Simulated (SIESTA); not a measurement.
A self-consistent single point of Bi (R-3m, 2 atoms in the cell) with SIESTA.

Method of the run: GGA PBEsol, numerical atomic orbitals DZ, PseudoDojo PBEsol standard norm-conserving potentials (rewritten from UPF to PSML) (SIESTA 5.4.2).

```
Bi
1.0
    4.14499    -2.26363     0.00000
    4.14499     2.26363     0.00000
    2.90880     0.00000     3.72073
Bi
2
Cartesian
  2.66796   0.00000   0.88642
  8.57827   0.00000   2.85008
```

Reference input (self-consistent single point, DFT, GGA PBEsol, numerical atomic orbitals DZP, PseudoDojo PBEsol standard norm-conserving potentials (rewritten from UPF to PSML)): XC.functional = GGA; XC.authors = PBEsol; potentials = PseudoDojo PBEsol standard; PAO.BasisSize = DZP; PAO.EnergyShift = 0.01 Ry; MeshCutoff = 350 Ry; kgrid.MonkhorstPack = 3 3 3; OccupationFunction = MP; OccupationMPOrder = 0; ElectronicTemperature = 100 meV; MaxSCFIterations = 150; SCF.Mixer.Method = Pulay. This run's input differs from it in these lines:

```diff
@@ -23,3 +23,3 @@
 XC.authors                   PBEsol
-PAO.BasisSize                DZP
+PAO.BasisSize                DZ
 PAO.EnergyShift              0.01 Ry
```

Output, abridged:

```
        iscf     Eharris(eV)        E_KS(eV)     FreeEng(eV)     dDmax    Ef(eV) dHmax(eV)
   scf:    1    -4443.854828    -4441.784326    -4441.784326  0.330425 -3.214224  1.162755
   scf:    2    -4441.808494    -4441.796665    -4441.796665  0.023357 -3.051297  0.884241
   scf:    3    -4441.820986    -4441.810787    -4441.810787  0.068506 -3.315049  0.043820
   scf:    4    -4441.811446    -4441.811188    -4441.811188  0.003027 -3.342462  0.005303
   scf:    5    -4441.811168    -4441.811181    -4441.811181  0.001219 -3.333356  0.010671
   scf:    6    -4441.811197    -4441.811191    -4441.811191  0.000760 -3.341176  0.000070
   scf:    7    -4441.811191    -4441.811191    -4441.811191  0.000010 -3.341130  0.000025
SCF Convergence by DM+H criterion
max |DM_out - DM_in|         :     0.0000098072
max |H_out - H_in|      (eV) :     0.0000245373
SCF cycle converged after 7 iterations

Using DM_out to compute the final energy and forces

siesta: E_KS(eV) =            -4441.8112

siesta: E_KS - E_eggbox =     -4441.8112

siesta: Atomic forces (eV/Ang):
     1   -0.085951    0.000000   -0.028558
     2    0.084543   -0.000000    0.028090
   Tot   -0.001408    0.000000   -0.000468
   Max    0.085951
   Res    0.051865    sqrt( Sum f_i^2 / 3N )
   Max    0.085951    constrained

Stress tensor Voigt[x,y,z,yz,xz,xy] (kbar):       25.53       19.46       20.13        0.00        2.02       -0.00
(Free)E + p*V (eV/cell)    -4442.7570
Target enthalpy (eV/cell)    -4441.8112

siesta: Program's energy decomposition (eV):
siesta: FreeEng =     -4441.811191

   [... lines left out ...]
siesta:     0.015935   -0.000000    0.001260
siesta:    -0.000000    0.012143    0.000000
siesta:     0.001260    0.000000    0.012561

siesta: Cell volume =         69.820990 Ang**3

siesta: Pressure (static):
siesta:                Solid            Molecule  Units
siesta:          -0.00014754         -0.00017663  Ry/Bohr**3
siesta:          -0.01354628         -0.01621717  eV/Ang**3
siesta:         -21.70353906        -25.98277809  kBar
```

The run converged in 7 iterations. Against the reference run the pressure goes from -0.13 to -2.17 GPa, the largest force goes from 0.075 to 0.091 eV/Å and the gap between the levels at the mesh points moves little (1.332 to 1.329 eV). That gap is an artefact of the coarse 3 × 3 × 3 mesh, which misses the band edges at L and T: bismuth is a semimetal and has no band gap.

The starting cell has typed, rounded lattice constants, without a prior relaxation at this level. Its lattice was rescaled by up to half a per cent. One atom was moved a little off its site on purpose. Spin-orbit coupling is off. Values carry the incompleteness of an atom-centred basis.
